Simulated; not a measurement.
# CH3 on the 1x1 (10-10) surface of wurtzite ZnO (cut with top plane O + Zn), one in a 2x1 cell, started at the site 'top O'

Host crystal: wurtzite ZnO, with a band gap (PBE, scalar-relativistic without spin-orbit coupling).

Calculation: r2SCAN, at the PBE geometry (plane waves to 500 eV, PAW).

Set-up: 36 atoms, 9.4 Å thick at the start under the adsorbate (thin: gaps and levels are the slab's own); mesh 3x4x1; 0.01 eV smearing; dipole correction on; single point; no symmetry held, on the structure that PBE left; spin-polarised, no spin-orbit, no U, no dispersion correction. The starting moment vanished. The cell has an odd number of electrons, so without a moment a band stays part-filled (the number of filled bands differs between k-points), and the mesh is coarse for such a metallic state. The program's check for a lower electronic state was not made. At the end it is bonded to O. In PBE it is, or lies within 0.03 eV of, the lowest of the starts that converged; the order may differ at this level.

| Quantity | Result |
|---|---|
| adsorption energy against CH4(g) − ½ H2(g) at the same level | 1.59 eV |
| change of the step from the bottom to the top vacuum level, against the clean slab | -2.01 eV |
| height of the binding atom over the mean of the host atoms within 0.3 Å of the top one | 1.418 Å |
| magnetic moment of the cell | 0.00 μB |
| nearest host atoms of the binding atom | O at 1.45 Å, Zn at 2.93 Å, Zn at 3.04 Å |
| cost | about 10 core-minutes (a rough figure) |

A negative adsorption energy means that the adsorbate is more stable on the surface than in its reference.
